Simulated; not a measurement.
Take Mg2Ge in the anti-fluorite structure (space group Fm-3m, No. 225; a = 6.4212 Å) as the base. Axes: x, y, z lie along the cube axes.

Calculations: Kohn–Sham DFT with the PBE functional, run with PAW and 420 eV plane waves, no spin-orbit coupling.

Strains are applied to the cell and any free atomic positions relax; under stress the whole cell relaxes.

One change was made to it. Results:

The energy increases by 0.5 meV/atom; the shortest interatomic distance decreases by 0.0107 Å (2.780 Å → 2.770 Å).

**Question.** Which of these changes matches the shifts?
A) strain tensor (xx, yy, zz, yz, xz, xy) = (+2.14, −0.92, −0.22, +0.71, +0.59, +0.71) %
B) uniaxial stress, 2 GPa compression along x
C) tensor shear ε_xy = −0.69 %

**Answer.** C, tensor shear ε_xy = −0.69 %. For comparison, the energy relative to the base in the other runs: uniaxial stress, 2 GPa compression along x gives +2.7 meV/atom; strain tensor (xx, yy, zz, yz, xz, xy) = (+2.14, −0.92, −0.22, +0.71, +0.59, +0.71) % gives +4.8 meV/atom.

Stability under load was not tested beyond the relaxation. The final runs are not spin-polarised.
